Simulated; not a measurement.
# Pressure series in PtS2

The parent structure is PtS₂ in the CdI2 type structure (space group P-3m1, No. 164; a = 3.584 Å, c = 4.656 Å; layered, stacked along the Cartesian z axis).

Cell and atoms are relaxed at each pressure.

Levels (PAW): PBE-D3(BJ) (420 eV, spin-orbit coupling left out); r2SCAN (500 eV, no spin-orbit coupling); PBE+SOC (420 eV, noncollinear with spin-orbit coupling).

Band gaps by level, all at the geometries relaxed with PBE-D3(BJ):

```json
[
 {"case": "base", "PBE-D3(BJ)": "zero", "r2SCAN": "–", "PBE+SOC": "zero"},
 {"case": "pressure −1 GPa", "PBE-D3(BJ)": "0.25 eV", "r2SCAN": "0.38 eV", "PBE+SOC": "0.26 eV"},
 {"case": "pressure 3 GPa", "PBE-D3(BJ)": "zero", "r2SCAN": "zero", "PBE+SOC": "zero"},
 {"case": "pressure 7 GPa", "PBE-D3(BJ)": "zero", "r2SCAN": "zero", "PBE+SOC": "zero"},
 {"case": "pressure 15 GPa", "PBE-D3(BJ)": "zero", "r2SCAN": "zero", "PBE+SOC": "zero"},
 {"case": "pressure 50 GPa", "PBE-D3(BJ)": "zero", "r2SCAN": "zero", "PBE+SOC": "zero"},
 {"case": "pressure 75 GPa", "PBE-D3(BJ)": "zero", "r2SCAN": "zero", "PBE+SOC": "zero"},
 {"case": "pressure 100 GPa", "PBE-D3(BJ)": "zero", "r2SCAN": "zero", "PBE+SOC": "zero"}
]
```

Single points use the geometry relaxed with PBE-D3(BJ). Differences between runs with and without spin-orbit coupling are approximate. Spin-orbit coupling, missing from the scalar runs, can matter with Pt. Load acts through the strain it causes; cell and atoms are relaxed under it. No phonon test of stability was made. No other phases were tried under pressure. The runs without spin-orbit coupling are not spin-polarised. Gaps under 0.05 eV, about the width of the smearing, are given as zero. The zero or small gap of PtS2 can change with the level of theory.
